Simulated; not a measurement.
Structure of liquid or glassy (it is in mid-quench) silicon carbide (Si$_{24}$C$_{40}$) (periodic cell): The frame is taken from the quench, at a set temperature of 2537 K (mean kinetic temperature of the ramp that ends there 2647 K), run with the CHGNet potential and a short-range wall. The volume is set by the preparation, not predicted. It is a model cell: composition and starting density were chosen by hand, and all elements were melted together. Levels lie close to the Fermi energy in this frame, and no moments were tried. The stretch lasted under a few ps.

```
CELL_PARAMETERS angstrom
      8.83692     0.00000     0.00000
      0.00000     8.83692     0.00000
      0.00000     0.00000     8.83692
ATOMIC_POSITIONS crystal
  Si 0.63542 0.34385 0.23887
  Si 0.80136 0.64851 0.04785
  Si 0.81990 0.25380 0.97976
  Si 0.05788 0.48496 0.69649
  Si 0.04161 0.84387 0.86215
  Si 0.83375 0.41967 0.46299
  Si 0.02011 0.15870 0.53212
  Si 0.39450 0.59482 0.52606
  Si 0.95297 0.04721 0.31999
  Si 0.05650 0.36693 0.00434
  Si 0.34122 0.11113 0.34271
  Si 0.44038 0.39266 0.87786
  Si 0.01577 0.86571 0.57365
  Si 0.31597 0.17797 0.07149
  Si 0.72022 0.09270 0.44680
  Si 0.51481 0.69824 0.31427
  Si 0.52357 0.91331 0.09129
  Si 0.63577 0.05236 0.79568
  Si 0.43571 0.71713 0.87116
  Si 0.47969 0.32173 0.49899
  Si 0.82029 0.61446 0.78194
  Si 0.14959 0.96714 0.08962
  Si 0.79085 0.91096 0.06097
  Si 0.29634 0.51433 0.11087
  C  0.30742 0.32970 0.37235
  C  0.23859 0.29797 0.85228
  C  0.82979 0.73109 0.55523
  C  0.97349 0.19260 0.17210
  C  0.18585 0.71727 0.53985
  C  0.40432 0.94600 0.65192
  C  0.42616 0.92928 0.80883
  C  0.30698 0.02798 0.57206
  C  0.57121 0.37216 0.73172
  C  0.17050 0.06226 0.65555
  C  0.97617 0.79842 0.07239
  C  0.73233 0.67131 0.28475
  C  0.51224 0.00080 0.28966
  C  0.14408 0.61601 0.24772
  C  0.83628 0.76225 0.39483
  C  0.69307 0.75424 0.77882
  C  0.92241 0.09616 0.04068
  C  0.42363 0.41878 0.26577
  C  0.43142 0.35468 0.10919
  C  0.67050 0.76319 0.61847
  C  0.67965 0.28730 0.42316
  C  0.68956 0.26785 0.80380
  C  0.44362 0.04429 0.93139
  C  0.09589 0.53389 0.14323
  C  0.18847 0.64655 0.72782
  C  0.56029 0.89402 0.40312
  C  0.23679 0.42593 0.46896
  C  0.15472 0.23954 0.74367
  C  0.05402 0.79129 0.23209
  C  0.97718 0.84801 0.36796
  C  0.32454 0.57523 0.77185
  C  0.77966 0.48975 0.26287
  C  0.13598 0.33452 0.60394
  C  0.89525 0.93934 0.74478
  C  0.74966 0.90581 0.85209
  C  0.87867 0.57577 0.58464
  C  0.86615 0.04518 0.61353
  C  0.15594 0.58038 0.41073
  C  0.55589 0.87397 0.57921
  C  0.42760 0.74148 0.07472
```

The numbers are results of PBE, scalar-relativistic without spin-orbit coupling (plane waves to 420 eV, PAW), not measurements. Sampling: one k-point at (1/4, 1/4, 1/4); Fermi-Dirac width 0.1 eV; no spin polarisation. One k-point is coarse where levels lie close to the Fermi energy, as here: forces can move by some tenths of an eV/Å on a denser mesh.

### Question
What static pressure (without the ions' kinetic part) does the frame have on this sampling and cutoff?

### Answer
4.12 GPa

### Question
Give the DFT forces beside those of the CHGNet potential, and the mean absolute difference of the components.

### Answer

```json
[
 {"atom": "Si1", "Fx": "-0.25", "Fy": "0.83", "Fz": "-3.54", "Fx CHGNet": "0.28", "Fy CHGNet": "0.57", "Fz CHGNet": "-2.29"},
 {"atom": "Si2", "Fx": "1.21", "Fy": "-2.04", "Fz": "2.83", "Fx CHGNet": "0.62", "Fy CHGNet": "-0.59", "Fz CHGNet": "2.27"},
 {"atom": "Si3", "Fx": "-1.98", "Fy": "2.63", "Fz": "-1.59", "Fx CHGNet": "-0.76", "Fy CHGNet": "1.64", "Fz CHGNet": "-0.66"},
 {"atom": "Si4", "Fx": "-3.09", "Fy": "4.47", "Fz": "1.97", "Fx CHGNet": "-2.55", "Fy CHGNet": "2.11", "Fz CHGNet": "0.73"},
 {"atom": "Si5", "Fx": "2.25", "Fy": "-0.67", "Fz": "0.41", "Fx CHGNet": "2.40", "Fy CHGNet": "-0.48", "Fz CHGNet": "1.23"},
 {"atom": "Si6", "Fx": "0.61", "Fy": "-0.76", "Fz": "-2.04", "Fx CHGNet": "0.69", "Fy CHGNet": "-0.40", "Fz CHGNet": "-2.48"},
 {"atom": "Si7", "Fx": "0.66", "Fy": "1.78", "Fz": "0.98", "Fx CHGNet": "1.06", "Fy CHGNet": "0.97", "Fz CHGNet": "0.34"},
 {"atom": "Si8", "Fx": "-1.01", "Fy": "0.38", "Fz": "1.84", "Fx CHGNet": "-1.91", "Fy CHGNet": "-0.59", "Fz CHGNet": "0.86"},
 {"atom": "Si9", "Fx": "-0.59", "Fy": "2.76", "Fz": "-0.65", "Fx CHGNet": "-0.62", "Fy CHGNet": "1.75", "Fz CHGNet": "0.15"},
 {"atom": "Si10", "Fx": "0.20", "Fy": "0.88", "Fz": "1.70", "Fx CHGNet": "-0.11", "Fy CHGNet": "0.48", "Fz CHGNet": "1.40"},
 {"atom": "Si11", "Fx": "-1.66", "Fy": "-0.63", "Fz": "1.91", "Fx CHGNet": "-1.99", "Fy CHGNet": "-0.48", "Fz CHGNet": "2.27"},
 {"atom": "Si12", "Fx": "-3.49", "Fy": "1.15", "Fz": "0.53", "Fx CHGNet": "-3.52", "Fy CHGNet": "1.46", "Fz CHGNet": "0.80"},
 {"atom": "Si13", "Fx": "2.08", "Fy": "-0.30", "Fz": "-0.04", "Fx CHGNet": "0.91", "Fy CHGNet": "0.03", "Fz CHGNet": "0.46"},
 {"atom": "Si14", "Fx": "-0.01", "Fy": "-0.36", "Fz": "-2.78", "Fx CHGNet": "0.18", "Fy CHGNet": "-0.57", "Fz CHGNet": "-2.50"},
 {"atom": "Si15", "Fx": "1.61", "Fy": "-3.01", "Fz": "0.16", "Fx CHGNet": "1.26", "Fy CHGNet": "-2.21", "Fz CHGNet": "0.37"},
 {"atom": "Si16", "Fx": "1.52", "Fy": "-0.20", "Fz": "-1.26", "Fx CHGNet": "0.79", "Fy CHGNet": "0.69", "Fz CHGNet": "-2.02"},
 {"atom": "Si17", "Fx": "0.34", "Fy": "3.21", "Fz": "0.88", "Fx CHGNet": "0.44", "Fy CHGNet": "2.63", "Fz CHGNet": "0.54"},
 {"atom": "Si18", "Fx": "-3.11", "Fy": "4.00", "Fz": "-0.26", "Fx CHGNet": "-2.76", "Fy CHGNet": "3.82", "Fz CHGNet": "0.12"},
 {"atom": "Si19", "Fx": "2.23", "Fy": "1.62", "Fz": "-0.25", "Fx CHGNet": "1.98", "Fy CHGNet": "1.31", "Fz CHGNet": "0.22"},
 {"atom": "Si20", "Fx": "2.52", "Fy": "1.17", "Fz": "2.83", "Fx CHGNet": "2.13", "Fy CHGNet": "0.53", "Fz CHGNet": "2.88"},
 {"atom": "Si21", "Fx": "2.74", "Fy": "-5.04", "Fz": "2.28", "Fx CHGNet": "1.69", "Fy CHGNet": "-3.17", "Fz CHGNet": "1.00"},
 {"atom": "Si22", "Fx": "-0.61", "Fy": "-0.47", "Fz": "0.30", "Fx CHGNet": "-1.31", "Fy CHGNet": "-0.35", "Fz CHGNet": "-0.08"},
 {"atom": "Si23", "Fx": "1.02", "Fy": "2.30", "Fz": "0.01", "Fx CHGNet": "0.14", "Fy CHGNet": "1.47", "Fz CHGNet": "-0.25"},
 {"atom": "Si24", "Fx": "1.93", "Fy": "2.89", "Fz": "-0.02", "Fx CHGNet": "2.15", "Fy CHGNet": "2.48", "Fz CHGNet": "-0.39"},
 {"atom": "C25", "Fx": "3.16", "Fy": "-2.56", "Fz": "-4.00", "Fx CHGNet": "3.74", "Fy CHGNet": "-1.57", "Fz CHGNet": "-3.75"},
 {"atom": "C26", "Fx": "0.93", "Fy": "0.11", "Fz": "5.25", "Fx CHGNet": "1.56", "Fy CHGNet": "0.12", "Fz CHGNet": "4.97"},
 {"atom": "C27", "Fx": "-3.02", "Fy": "0.55", "Fz": "-2.44", "Fx CHGNet": "-2.28", "Fy CHGNet": "0.57", "Fz CHGNet": "-0.98"},
 {"atom": "C28", "Fx": "1.12", "Fy": "-1.20", "Fz": "-2.23", "Fx CHGNet": "0.31", "Fy CHGNet": "-1.23", "Fz CHGNet": "-2.91"},
 {"atom": "C29", "Fx": "-0.13", "Fy": "-2.69", "Fz": "1.35", "Fx CHGNet": "0.50", "Fy CHGNet": "-3.56", "Fz CHGNet": "0.49"},
 {"atom": "C30", "Fx": "5.02", "Fy": "-1.92", "Fz": "-0.73", "Fx CHGNet": "5.20", "Fy CHGNet": "-2.89", "Fz CHGNet": "-0.30"},
 {"atom": "C31", "Fx": "-1.14", "Fy": "-0.17", "Fz": "2.47", "Fx CHGNet": "-1.44", "Fy CHGNet": "0.17", "Fz CHGNet": "1.61"},
 {"atom": "C32", "Fx": "-1.45", "Fy": "2.23", "Fz": "-1.60", "Fx CHGNet": "-1.84", "Fy CHGNet": "2.03", "Fz CHGNet": "-1.89"},
 {"atom": "C33", "Fx": "2.97", "Fy": "-2.26", "Fz": "0.69", "Fx CHGNet": "3.73", "Fy CHGNet": "-3.46", "Fz CHGNet": "-0.22"},
 {"atom": "C34", "Fx": "-0.54", "Fy": "0.22", "Fz": "-0.83", "Fx CHGNet": "-0.12", "Fy CHGNet": "0.77", "Fz CHGNet": "-0.55"},
 {"atom": "C35", "Fx": "-1.58", "Fy": "-1.72", "Fz": "1.24", "Fx CHGNet": "-1.01", "Fy CHGNet": "-1.47", "Fz CHGNet": "0.35"},
 {"atom": "C36", "Fx": "1.22", "Fy": "-1.98", "Fz": "0.24", "Fx CHGNet": "1.82", "Fy CHGNet": "-2.03", "Fz CHGNet": "-0.06"},
 {"atom": "C37", "Fx": "-0.05", "Fy": "0.53", "Fz": "0.70", "Fx CHGNet": "0.24", "Fy CHGNet": "0.16", "Fz CHGNet": "1.35"},
 {"atom": "C38", "Fx": "-0.68", "Fy": "6.50", "Fz": "8.51", "Fx CHGNet": "-0.50", "Fy CHGNet": "7.08", "Fz CHGNet": "7.19"},
 {"atom": "C39", "Fx": "-0.73", "Fy": "-0.28", "Fz": "-2.53", "Fx CHGNet": "-0.67", "Fy CHGNet": "-0.61", "Fz CHGNet": "-1.78"},
 {"atom": "C40", "Fx": "-4.42", "Fy": "2.16", "Fz": "1.77", "Fx CHGNet": "-3.75", "Fy CHGNet": "1.37", "Fz CHGNet": "1.77"},
 {"atom": "C41", "Fx": "-0.63", "Fy": "-1.13", "Fz": "1.05", "Fx CHGNet": "0.42", "Fy CHGNet": "0.25", "Fz CHGNet": "1.71"},
 {"atom": "C42", "Fx": "-0.47", "Fy": "0.65", "Fz": "0.50", "Fx CHGNet": "-1.59", "Fy CHGNet": "0.10", "Fz CHGNet": "0.22"},
 {"atom": "C43", "Fx": "0.97", "Fy": "-2.02", "Fz": "-3.23", "Fx CHGNet": "0.24", "Fy CHGNet": "-0.87", "Fz CHGNet": "-2.90"},
 {"atom": "C44", "Fx": "-0.64", "Fy": "2.30", "Fz": "0.76", "Fx CHGNet": "-0.32", "Fy CHGNet": "0.82", "Fz CHGNet": "2.21"},
 {"atom": "C45", "Fx": "-2.29", "Fy": "-1.24", "Fz": "2.99", "Fx CHGNet": "-1.68", "Fy CHGNet": "-0.50", "Fz CHGNet": "3.40"},
 {"atom": "C46", "Fx": "-1.63", "Fy": "-0.28", "Fz": "-0.77", "Fx CHGNet": "-2.00", "Fy CHGNet": "0.36", "Fz CHGNet": "-0.75"},
 {"atom": "C47", "Fx": "1.11", "Fy": "-0.68", "Fz": "0.27", "Fx CHGNet": "1.32", "Fy CHGNet": "-0.59", "Fz CHGNet": "-0.26"},
 {"atom": "C48", "Fx": "-2.03", "Fy": "-7.18", "Fz": "-8.19", "Fx CHGNet": "-1.45", "Fy CHGNet": "-6.95", "Fz CHGNet": "-6.96"},
 {"atom": "C49", "Fx": "-2.20", "Fy": "0.58", "Fz": "-1.60", "Fx CHGNet": "-1.32", "Fy CHGNet": "1.27", "Fz CHGNet": "-2.57"},
 {"atom": "C50", "Fx": "-0.32", "Fy": "0.23", "Fz": "1.04", "Fx CHGNet": "-0.25", "Fy CHGNet": "0.20", "Fz CHGNet": "1.25"},
 {"atom": "C51", "Fx": "-4.19", "Fy": "2.79", "Fz": "2.56", "Fx CHGNet": "-3.50", "Fy CHGNet": "2.32", "Fz CHGNet": "2.85"},
 {"atom": "C52", "Fx": "1.32", "Fy": "-3.12", "Fz": "-4.39", "Fx CHGNet": "0.63", "Fy CHGNet": "-3.57", "Fz CHGNet": "-4.36"},
 {"atom": "C53", "Fx": "2.30", "Fy": "-0.21", "Fz": "-2.74", "Fx CHGNet": "1.84", "Fy CHGNet": "-0.93", "Fz CHGNet": "-1.99"},
 {"atom": "C54", "Fx": "-1.93", "Fy": "-1.93", "Fz": "-2.71", "Fx CHGNet": "-0.48", "Fy CHGNet": "-0.87", "Fz CHGNet": "-2.88"},
 {"atom": "C55", "Fx": "2.97", "Fy": "0.93", "Fz": "-0.08", "Fx CHGNet": "1.81", "Fy CHGNet": "-0.02", "Fz CHGNet": "-0.14"},
 {"atom": "C56", "Fx": "0.18", "Fy": "3.89", "Fz": "0.22", "Fx CHGNet": "0.00", "Fy CHGNet": "4.36", "Fz CHGNet": "0.03"},
 {"atom": "C57", "Fx": "0.44", "Fy": "-0.63", "Fz": "-2.20", "Fx CHGNet": "-0.50", "Fy CHGNet": "0.28", "Fz CHGNet": "-2.15"},
 {"atom": "C58", "Fx": "-2.25", "Fy": "2.42", "Fz": "1.37", "Fx CHGNet": "-0.77", "Fy CHGNet": "0.63", "Fz CHGNet": "0.98"},
 {"atom": "C59", "Fx": "3.22", "Fy": "-3.61", "Fz": "-1.90", "Fx CHGNet": "2.30", "Fy CHGNet": "-1.64", "Fz CHGNet": "-2.11"},
 {"atom": "C60", "Fx": "0.51", "Fy": "-2.15", "Fz": "2.02", "Fx CHGNet": "0.15", "Fy CHGNet": "-1.65", "Fz CHGNet": "2.02"},
 {"atom": "C61", "Fx": "-0.17", "Fy": "-0.85", "Fz": "1.76", "Fx CHGNet": "-1.25", "Fy CHGNet": "0.19", "Fz CHGNet": "0.79"},
 {"atom": "C62", "Fx": "1.76", "Fy": "-0.09", "Fz": "2.01", "Fx CHGNet": "1.90", "Fy CHGNet": "0.86", "Fz CHGNet": "2.88"},
 {"atom": "C63", "Fx": "-0.75", "Fy": "0.85", "Fz": "-4.56", "Fx CHGNet": "-0.89", "Fy CHGNet": "1.87", "Fz CHGNet": "-4.48"},
 {"atom": "C64", "Fx": "-1.09", "Fy": "-3.61", "Fz": "1.80", "Fx CHGNet": "-1.29", "Fy CHGNet": "-4.46", "Fz CHGNet": "2.94"}
]
```
(forces in eV/Å)
Mean absolute difference 0.597 eV/Å against an r.m.s. DFT component of 2.27 eV/Å.
